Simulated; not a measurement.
Defect: interstitial H in wurtzite AlN, charge state -1. Calculation: PBE, PAW (plane waves to 420 eV).

192-site cell at the relaxed PBE lattice, the Γ point alone, smearing 0.01 eV, spin-restricted, no finite-size correction. Static, classical nuclei. The charge state is imposed; whether it is stable for some Fermi level was not computed. Sites that were not tried may lie lower.

Barriers: single points on a 2×2×2 k-point mesh shifted by half a step along c at the bands' geometries.

The step: a direct jump of one H atom. Atoms about the jump, Cartesian Å from the middle of the jump, before and after:

```json
[
 {"atom": "H1", "x0": "0.00", "y0": "0.00", "z0": "-1.25", "x1": "0.00", "y1": "0.00", "z1": "1.25"},
 {"atom": "Al2", "x0": "-1.56", "y0": "0.90", "z0": "0.64", "x1": "-1.44", "y1": "0.83", "z1": "0.66"},
 {"atom": "Al3", "x0": "1.56", "y0": "0.90", "z0": "0.64", "x1": "1.44", "y1": "0.83", "z1": "0.66"},
 {"atom": "Al4", "x0": "0.00", "y0": "-1.80", "z0": "0.64", "x1": "0.00", "y1": "-1.67", "z1": "0.66"},
 {"atom": "N5", "x0": "1.60", "y0": "-0.92", "z0": "0.10", "x1": "1.64", "y1": "-0.95", "z1": "-0.04"},
 {"atom": "N6", "x0": "0.00", "y0": "1.84", "z0": "0.10", "x1": "0.00", "y1": "1.89", "z1": "-0.04"},
 {"atom": "N7", "x0": "-1.60", "y0": "-0.92", "z0": "0.10", "x1": "-1.64", "y1": "-0.95", "z1": "-0.04"},
 {"atom": "Al8", "x0": "0.00", "y0": "1.67", "z0": "-1.84", "x1": "0.00", "y1": "1.82", "z1": "-1.91"},
 {"atom": "Al9", "x0": "-1.44", "y0": "-0.83", "z0": "-1.84", "x1": "-1.58", "y1": "-0.91", "z1": "-1.91"},
 {"atom": "Al10", "x0": "1.44", "y0": "-0.83", "z0": "-1.84", "x1": "1.58", "y1": "-0.91", "z1": "-1.91"},
 {"atom": "N11", "x0": "-1.64", "y0": "0.95", "z0": "-2.55", "x1": "-1.56", "y1": "0.90", "z1": "-2.50"},
 {"atom": "N12", "x0": "1.64", "y0": "0.95", "z0": "-2.55", "x1": "1.56", "y1": "0.90", "z1": "-2.50"},
 {"atom": "N13", "x0": "0.00", "y0": "-1.89", "z0": "-2.55", "x1": "0.00", "y1": "-1.81", "z1": "-2.50"},
 {"atom": "N14", "x0": "1.57", "y0": "0.91", "z0": "2.56", "x1": "1.60", "y1": "0.92", "z1": "2.60"},
 {"atom": "N15", "x0": "-1.57", "y0": "0.91", "z0": "2.56", "x1": "-1.60", "y1": "0.92", "z1": "2.60"},
 {"atom": "N16", "x0": "0.00", "y0": "-1.81", "z0": "2.56", "x1": "0.00", "y1": "-1.84", "z1": "2.60"},
 {"atom": "N17", "x0": "-3.13", "y0": "1.81", "z0": "0.04", "x1": "-3.09", "y1": "1.79", "z1": "0.06"},
 {"atom": "N18", "x0": "3.13", "y0": "1.81", "z0": "0.04", "x1": "3.09", "y1": "1.79", "z1": "0.06"},
 {"atom": "N19", "x0": "0.00", "y0": "-3.61", "z0": "0.04", "x1": "0.00", "y1": "-3.57", "z1": "0.06"},
 {"atom": "Al20", "x0": "0.00", "y0": "1.81", "z0": "3.13", "x1": "0.00", "y1": "1.80", "z1": "3.15"},
 {"atom": "Al21", "x0": "-1.57", "y0": "-0.91", "z0": "3.13", "x1": "-1.56", "y1": "-0.90", "z1": "3.15"},
 {"atom": "Al22", "x0": "1.57", "y0": "-0.91", "z0": "3.13", "x1": "1.56", "y1": "-0.90", "z1": "3.15"},
 {"atom": "Al23", "x0": "0.00", "y0": "3.63", "z0": "0.64", "x1": "0.00", "y1": "3.63", "z1": "0.62"},
 {"atom": "Al24", "x0": "3.14", "y0": "-1.82", "z0": "0.64", "x1": "3.14", "y1": "-1.81", "z1": "0.62"},
 {"atom": "Al25", "x0": "-3.14", "y0": "-1.82", "z0": "0.64", "x1": "-3.14", "y1": "-1.81", "z1": "0.62"},
 {"atom": "Al26", "x0": "-3.14", "y0": "1.81", "z0": "-1.89", "x1": "-3.11", "y1": "1.80", "z1": "-1.85"},
 {"atom": "Al27", "x0": "3.14", "y0": "1.81", "z0": "-1.89", "x1": "3.11", "y1": "1.80", "z1": "-1.85"},
 {"atom": "Al28", "x0": "0.00", "y0": "-3.63", "z0": "-1.89", "x1": "0.00", "y1": "-3.59", "z1": "-1.85"}
]
```

**Question.** Give the saddle-point geometry and the barrier.

**Answer.** 
| atom | x | y | z |
|---|---|---|---|
| H1 | 0.00 | 0.01 | -0.16 |
| Al2 | -1.47 | 0.86 | 0.55 |
| Al3 | 1.47 | 0.86 | 0.55 |
| Al4 | 0.00 | -1.69 | 0.55 |
| N5 | 1.76 | -1.00 | 0.03 |
| N6 | 0.00 | 2.04 | 0.04 |
| N7 | -1.75 | -1.01 | 0.04 |
| Al8 | 0.00 | 1.83 | -1.84 |
| Al9 | -1.58 | -0.90 | -1.84 |
| Al10 | 1.58 | -0.90 | -1.85 |
| N11 | -1.56 | 0.91 | -2.46 |
| N12 | 1.57 | 0.91 | -2.46 |
| N13 | 0.00 | -1.80 | -2.46 |
| N14 | 1.56 | 0.91 | 2.50 |
| N15 | -1.55 | 0.91 | 2.50 |
| N16 | 0.00 | -1.78 | 2.50 |
| N17 | -3.11 | 1.81 | 0.03 |
| N18 | 3.12 | 1.81 | 0.03 |
| N19 | 0.00 | -3.59 | 0.03 |
| Al20 | 0.00 | 1.82 | 3.09 |
| Al21 | -1.56 | -0.89 | 3.09 |
| Al22 | 1.57 | -0.89 | 3.09 |
| Al23 | 0.00 | 3.74 | 0.65 |
| Al24 | 3.23 | -1.85 | 0.65 |
| Al25 | -3.22 | -1.85 | 0.65 |
| Al26 | -3.12 | 1.82 | -1.87 |
| Al27 | 3.13 | 1.82 | -1.87 |
| Al28 | 0.00 | -3.60 | -1.87 |
It lies 1.75 eV above the start and 1.75 eV above the end. The saddle point's order was not checked, and it lies on a symmetry element of the cell, where a band can be held.
